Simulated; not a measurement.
Adsorption energy and surface dipole of H on the (0001) surface of wurtzite GaN (2x2 N adatom at H3; a constructed slab, bottom: 3 H on 4 bottom sites), one in a cell of 36 Å², started at the site 'over Ga at depth 1.1 Å #2', worked from the runs' numbers; total energies count from the potentials' own zero.

Host crystal: wurtzite GaN, with a band gap (PBE, scalar-relativistic without spin-orbit coupling).

The numbers are results of PBE (plane waves to 420 eV, PAW), not measurements.

Set-up: 45 atoms, 13.4 Å thick at the start with caps and adatoms under the adsorbate (thin: gaps and levels are the slab's own); mesh 4x4x1; 0.01 eV smearing; dipole correction on; 23 atoms held, the rest relaxed; no symmetry held; spin-polarised, ending with about 0.1 μB a cell, a value that depends on the mesh; orders that need a larger cell were not tried, no spin-orbit, no U, no dispersion correction. The slab shows no gap over 0.04 eV on its mesh. The H left its starting site in the relaxation and ended bound to a N atom, 1.02 Å away, so the energies are for this N–H state, not for H over Ga. It is one chosen start, not shown to be the lowest state of the adsorbate.

```csv
quantity,value
slab with the adsorbate,-83802.806 eV
"clean slab, same cell and mesh",-83785.441 eV
"reference, ½ H2(g)",-15.872 eV
area of the cell,35.88 Å²
change of the step from the bottom to the top vacuum level,-1.912 eV
```

Task: What is the adsorption energy against this reference?

Result: E(slab + adsorbate) − E(slab) − E(reference) = -1.49 eV, so in this state the adsorbate is more stable than in the reference, at a coverage of 2.79 a nm².
